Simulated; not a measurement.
# CdTe under load (space group Imm2): band-edge transport data

```xyz
2
Lattice="0.0421 3.2621 3.1589 3.2621 0.0421 3.1589 3.3042 3.3042 0.0000" Properties=species:S:1:pos:R:3 pbc="T T T"
Cd     0.0000     0.0000     0.0176
Te     1.6521     1.6521     1.5618
```

Level of theory: r2SCAN with spin-orbit coupling, rigid bands (plane waves, PAW). Condition of this run: biaxial stress in (110) of 1 GPa (compression positive) (the target of the relaxation). Geometry: cell and atoms relaxed with PBEsol, then loaded as said.

```
Quantity                                                                                                                                                          Result
---------------------------------------------------------------------------------------------------------------------------------------  -------------------------------
band gap                                                                                                                                                         1.00 eV
electron conductivity mass (300 K, dilute)                                                                                                                      0.101 mₑ
hole conductivity mass (300 K, dilute)                                                                                                   0.44 (x), 0.44 (y), 0.38 (z) mₑ
effective density of states N_c (300 K)                                                                                                                      7.6e17 cm⁻³
effective density of states N_v (300 K)                                                                                                                      6.3e18 cm⁻³
density-of-states mass, electrons                                                                                                                               0.097 mₑ
density-of-states mass, holes                                                                                                                                    0.40 mₑ
Seebeck coefficient, n-type 1e19 cm⁻³, 300 K                                                                                                                    -65 μV/K
Seebeck coefficient, p-type 1e19 cm⁻³, 300 K                                                                                                                    221 μV/K
best p-type power factor at 300 K for τ = 10 fs (best axis; densities from 1e16 to 1e21 cm⁻³ tried, whether or not they can be reached)      5.3 μW/(cm·K²) at 1e20 cm⁻³
```

Rigid bands; masses and Seebeck coefficients take one relaxation time τ for all states and one kind of carrier; polarons and phonon drag are left out. The axes x, y and z are those of the cubic cell, not all principal axes: the holes' conductivity has a large xy component, so holes are much heavier along [110] than along [1-10], which the equal x and y masses hide. Geometry: cell and atoms relaxed with PBEsol.

CdTe under load (space group Imm2) is ordinary zinc-blende CdTe (space group No. 216 when unloaded), whose symmetry the stress lowers; it is not a separate phase.
